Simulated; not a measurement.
A 97-atom cell of Cu interstitial in polar orthorhombic HfO2, charge 0, off equilibrium (a step of a relaxation). Level of theory: PBE, PAW (plane waves to 420 eV). 2×2×2 shifted k-points, spin-polarised from a moment of 1 μB. The relaxation began from the geometry relaxed at the charge before, with small random moves. Other starts of this defect can end lower.

```
97
Lattice="10.588 0.000 0.000 0.000 10.138 0.000 0.000 0.000 10.202" Properties=species:S:1:pos:R:3 pbc="T T T"
Hf     0.169     1.351     1.314
Hf     2.464     1.375     3.907
Hf     2.857     3.719     1.194
Hf     5.087     3.715     3.928
O      0.708     0.356     3.131
O      1.228     2.720     0.021
O      1.405     2.764     2.548
O      1.930     0.362     0.589
O      3.494     5.029     2.802
O      3.888     2.317     0.024
O      4.063     2.403     2.574
O      4.602     4.721     0.498
Hf     0.139     1.310     6.463
Hf     2.467     1.343     8.959
Hf     2.862     3.683     6.453
Hf     5.144     3.712     8.942
O      0.707     0.327     8.266
O      1.093     2.632     5.152
O      1.422     2.712     7.692
O      1.929     0.330     5.733
O      3.375     4.727     8.254
O      3.944     2.167     5.236
O      4.083     2.328     7.721
O      4.624     4.703     5.739
Hf     0.175     6.404     1.323
Hf     2.505     6.604     3.865
Hf     2.836     8.832     1.323
Hf     5.146     8.833     3.906
O      0.739     5.406     3.188
O      1.206     7.788     0.051
O      1.425     7.825     2.578
O      1.896     5.391     0.539
O      3.361     9.837     3.165
O      3.836     7.409     0.080
O      4.105     7.531     2.616
O      4.587     9.805     0.603
Hf     0.179     6.419     6.411
Hf     2.467     6.420     8.967
Hf     2.826     8.799     6.454
Hf     5.123     8.773     8.999
O      0.701     5.412     8.229
O      1.225     7.835     5.134
O      1.418     7.796     7.699
O      1.949     5.464     5.736
O      3.355     9.776     8.274
O      3.885     7.417     5.168
O      4.081     7.397     7.725
O      4.611     9.734     5.756
Hf     5.465     1.372     1.323
Hf     7.743     1.353     3.868
Hf     8.091     3.709     1.304
Hf    10.264     3.695     3.900
O      5.990     0.371     3.146
O      6.522     2.724     0.044
O      6.711     2.730     2.595
O      7.228     0.341     0.611
O      8.635     4.733     3.124
O      9.166     2.337     0.052
O      9.328     2.315     2.601
O      9.867     4.716     0.606
Hf     5.486     1.326     6.437
Hf     7.773     1.329     8.990
Hf     8.081     3.727     6.449
Hf    10.417     3.721     8.968
O      6.014     0.324     8.282
O      6.512     2.730     5.153
O      6.730     2.697     7.707
O      7.220     0.318     5.679
O      8.644     4.716     8.272
O      9.091     2.350     5.166
O      9.365     2.344     7.712
O      9.847     4.727     5.696
Hf     5.428     6.386     1.371
Hf     7.760     6.432     3.880
Hf     8.105     8.777     1.330
Hf    10.396     8.810     3.864
O      6.012     5.415     3.179
O      6.487     7.771     0.073
O      6.731     7.796     2.614
O      7.210     5.411     0.610
O      8.635     9.786     3.147
O      9.151     7.405     0.058
O      9.382     7.405     2.603
O      9.869     9.789     0.599
Hf     5.478     6.424     6.437
Hf     7.760     6.415     8.992
Hf     8.111     8.769     6.426
Hf    10.409     8.764     8.986
O      6.035     5.397     8.219
O      6.528     7.790     5.158
O      6.723     7.790     7.716
O      7.240     5.425     5.700
O      8.659     9.790     8.238
O      9.169     7.414     5.149
O      9.365     7.401     7.706
O      9.856     9.790     5.683
Cu     2.309     4.089     3.970
```

Problem. Which atoms (counted from 1) feel the largest forces, and how much energy is released by the end of this relaxation?

Solution. 
```json
[
 {"atom": "Cu97", "Fx": "-0.31", "Fy": "-0.27", "Fz": "0.01", "size (eV/Å)": "0.41"},
 {"atom": "Hf52", "Fx": "0.16", "Fy": "0.17", "Fz": "-0.22", "size (eV/Å)": "0.32"}
]
```
Relaxation lowers the energy by 0.031 eV.
